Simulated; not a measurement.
Si (diamond structure), cut as disc in (001) centred on a tetrahedral void, 68 Si atoms under an ending of 80 H atoms, 1.39 nm across

Calculation: PBE (plane waves to 420 eV, PAW).

k-points: zone centre alone; occupations: Fermi-Dirac, 0.020 eV; spin polarisation not allowed. No spin-orbit coupling.

 The relaxation kept the symmetry of its start, so a lower minimum of less symmetry isn't excluded.

Levels round the gap, from the highest filled one. The participation number counts the atoms that a level spreads over, the last column its weight on the outer atoms and the ending.

| level | E (eV) | participation number | weight |
|---|---|---|---|
| filled, level 169 | -0.41 | 43 | 0.45 |
| filled, level 170 | -0.30 | 49 | 0.66 |
| filled, level 171 | -0.29 | 48 | 0.68 |
| filled, level 172 | -0.21 | 50 | 0.47 |
| filled, level 173 | -0.16 | 61 | 0.59 |
| filled, level 174 | -0.13 | 56 | 0.64 |
| filled, level 175 | 0.00 | 46 | 0.59 |
| filled, level 176 | 0.00 | 47 | 0.59 |
| empty, level 177 | 2.90 | 38 | 0.32 |
| empty, level 178 | 2.95 | 58 | 0.47 |
| empty, level 179 | 3.18 | 54 | 0.53 |
| empty, level 180 | 3.18 | 54 | 0.53 |
| empty, level 181 | 3.27 | 54 | 0.45 |
| empty, level 182 | 3.27 | 53 | 0.44 |
| empty, level 183 | 3.33 | 50 | 0.49 |
| empty, level 184 | 3.38 | 75 | 0.56 |
